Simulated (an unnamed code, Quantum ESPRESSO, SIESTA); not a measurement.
**RbLaMg6 (P1, 8 atoms in the cell) computed with different codes at matched settings**

Self-consistent single point, at a second geometry (atoms moved at random). First geometry:

```yaml
crystal:
  lattice:
    - [5.38287, 0.00000, 0.00000]
    - [0.00000, 3.64583, 6.15327]
    - [0.00000, -3.64583, 6.15327]
  atoms:
    - { symbol: Rb, position: [0.50000, 0.33105, 0.33105] }
    - { symbol: La, position: [0.50000, 0.83921, 0.83921] }
    - { symbol: Mg, position: [0.50000, 0.33866, 0.82202] }
    - { symbol: Mg, position: [0.50000, 0.82202, 0.33866] }
    - { symbol: Mg, position: [0.00000, 0.16462, 0.70364] }
    - { symbol: Mg, position: [0.00000, 0.70364, 0.16462] }
    - { symbol: Mg, position: [0.00000, 0.65943, 0.65943] }
    - { symbol: Mg, position: [0.00000, 0.14139, 0.14139] }
```

Second geometry:
```
RbLaMg6
1.0
    5.38287     0.00000     0.00000
    0.00000     3.64583     6.15327
    0.00000    -3.64583     6.15327
Rb La Mg
1 1 6
Direct
  0.48794   0.32048   0.33255
  0.50257   0.83235   0.84381
  0.49536   0.33937   0.81799
  0.50131   0.83122   0.33452
  0.00674   0.16748   0.70758
  0.00774   0.70143   0.16505
  0.00609   0.66788   0.65675
  0.99226   0.13980   0.14177
```

Shared settings, as the unnamed code writes them: kpoints.mp_grid.grid = 3 3 3; scf.occupations.method = fermi_dirac; scf.occupations.width = 0.1 eV. Potentials and cutoffs stand in the table.

```
code                                                                                                                                      model  ΔF from the first geometry (meV/atom)  pressure (GPa)  largest force (eV/Å)       cutoff
----------------  -----------------------------------------------------------------------------------------------------------------------------  -------------------------------------  --------------  --------------------  -----------
Quantum ESPRESSO                                                                           PBEsol, GBRV 1.5 ultrasoft (PBESOL) pseudopotentials                                    3.3           -0.72                 0.233        40 Ry
SIESTA            GGA PBEsol, numerical atomic orbitals DZP, PseudoDojo PBEsol standard norm-conserving potentials (rewritten from UPF to PSML)                                    4.9           -0.46                 0.299  grid 400 Ry
unnamed                                                                                                         PBEsol, PAW files made with PBE                                    3.3           -0.73                 0.233      default
```

Size of the force on each atom (eV/Å): Sizes of forces hide their directions.

```
code                Rb1    La2    Mg3    Mg4    Mg5    Mg6    Mg7    Mg8
----------------  -----  -----  -----  -----  -----  -----  -----  -----
Quantum ESPRESSO  0.182  0.200  0.098  0.233  0.169  0.208  0.143  0.032
SIESTA            0.260  0.222  0.170  0.266  0.299  0.275  0.158  0.071
unnamed           0.182  0.198  0.098  0.233  0.168  0.206  0.142  0.032
```

The spread over the programs that give each value: ΔF from the first geometry within 1.6 meV/atom; pressure within 0.27 GPa; largest force within 0.066 eV/Å.

SIESTA uses small atom-centred bases, whose incompleteness enters pressures, forces and empty levels differently from a plane-wave cutoff. The unnamed code's pressure is given at a fixed set of plane waves, as the other plane-wave codes print theirs. In the force vectors, SIESTA (by 0.156) lies more than 0.08 eV/Å from the median of the plane-wave programs.

The shared mesh is coarse (it stands for a supercell whose shortest vector is 16 Å), so the values are not converged in it.

The starting cell comes from a database of computed structures (which also holds hypothetical and non-ambient phases and stackings), without a prior relaxation at this level. For this run, on top of that: atoms moved at random.

Keys are those of the unnamed code.
